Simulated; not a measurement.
# A computed series for Os: response to strain

Start from Os in the hcp (Mg type) structure (space group P6_3/mmc, No. 194; a = 2.754 Å, c = 4.348 Å; relaxed with 0.1 eV smearing). Axes: x lies along a and z along c of the hexagonal cell.

Strains are applied to the cell and any free atomic positions relax; under biaxial strain the out-of-plane vector relaxes too; under stress the whole cell relaxes.

All numbers come from PBE (PAW, no SOC), earlier PAW set.

Notes on the quantities. pressure: mean of the normal stresses, compression positive.

| case | space group | pressure | volume per atom |
|---|---|---|---|
| base | P6_3/mmc (No. 194) | 0.0 GPa | 14.28 Å³ |
| biaxial strain −0.43 %, plane normal [001], relaxed out of plane | P6_3/mmc (No. 194) | 2.4 GPa | 14.19 Å³ |
| biaxial strain +0.43 %, plane normal [001], relaxed out of plane | P6_3/mmc (No. 194) | … | 14.37 Å³ |
| biaxial strain +2.97 %, plane normal [001], relaxed out of plane | P6_3/mmc (No. 194) | … | 14.90 Å³ |
| isotropic strain −1.52 % | P6_3/mmc (No. 194) | 20.4 GPa | 13.64 Å³ |
| uniaxial strain ε_yy = −1.02 % | Cmcm (No. 63) | 4.1 GPa | 14.14 Å³ |
| uniaxial strain ε_yy = +0.66 % | Cmcm (No. 63) | -2.5 GPa | 14.38 Å³ |
| uniaxial stress, 3 GPa compression along x | Cmcm (No. 63) | – | … |
| uniaxial stress, 1 GPa compression along x | Cmcm (No. 63) | – | 14.27 Å³ |
| tensor shear ε_xz = −3.95 % | C2/c (No. 15) | 2.4 GPa | 14.26 Å³ |

Task: What belongs in the blanks?

Result: 
- biaxial strain +0.43 %, plane normal [001], relaxed out of plane, pressure: -2.3 GPa
- biaxial strain +2.97 %, plane normal [001], relaxed out of plane, pressure: -13.6 GPa
- uniaxial stress, 3 GPa compression along x, volume per atom: 14.24 Å³

Beyond what the load breaks, stability against distortions was not tested. The final runs are not spin-polarised.
